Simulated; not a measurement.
The slab is Si(111) 1x1 surface, 6 top atoms, 3 bilayers, bottom bilayer H-capped and fixed, every top atom capped by H; cell 11.5 x 6.6 Å; about 7 Å thick over its heavy atoms, 18 atoms held. These are PBE-D3(BJ) (plane waves to 420 eV, PAW) values and carry that method's errors. k mesh 1 x 2 x 1. The slab states were run without spin polarisation. A thicker slab, a larger cell or a denser mesh can move such energies by a tenth of an eV or more. No zero-point or entropy terms are included. Relaxed states are local minima reached from one prepared geometry each.

One HCl a cell is brought to Si(111):H. Relaxed result near the molecule:

```csv
atom,x (Å),y (Å),z (Å)
Si(16),3.834,0.025,9.467
H(30),3.798,0.004,10.979
H(31),5.751,3.366,11.012
H(46),7.677,0.024,11.013
Cl(p0),5.609,1.070,13.162
H(p1),4.860,0.615,12.200
```

Problem. What is the adsorption energy against the free HCl and the slab before, and how much of it is dispersion?

Solution. -0.17 eV (negative: bound); the D3 term gives -0.14 eV of it. Its closest contact to the surface is H(p1) to H(30) at 1.73 Å.
